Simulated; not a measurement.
Consider the following.

```yaml
crystal:
  lattice:
    - [-0.04557, 3.03007, 3.03007]
    - [3.03007, -0.04557, 3.03007]
    - [3.03007, 3.03007, -0.04557]
  atoms:
    - { symbol: Zn, position: [0.99876, 0.99876, 0.99876] }
    - { symbol: Te, position: [0.25124, 0.25124, 0.25124] }
```

The numbers are results of PBE with spin-orbit coupling, rigid bands (plane waves, PAW), not measurements. Condition of this run: biaxial stress in (111) of -1.4 GPa (compression positive) (the target of the relaxation). Cell: cell and atoms relaxed with PBEsol, then loaded as said.

Question: Predict the electron conductivity mass (n e² τ/σ) at 300 K, by direction if it differs.

Answer: 0.090 mₑ along the cubic axes x, y and z, and nearly the same in other directions.

Question: Predict the hole conductivity mass (n e² τ/σ) at 300 K, by direction if it differs.

Answer: 0.36 mₑ along each of the cubic axes x, y and z. It differs strongly by direction: the holes are much lighter along [111], the normal of the stressed plane, and heavier within the (111) plane.

Question: And the band gap?

Answer: 0.91 eV at this level; semilocal functionals usually fall short of the measured gap.

Rigid bands, one relaxation time for all states, no polarons. Geometry: cell and atoms relaxed with PBEsol.
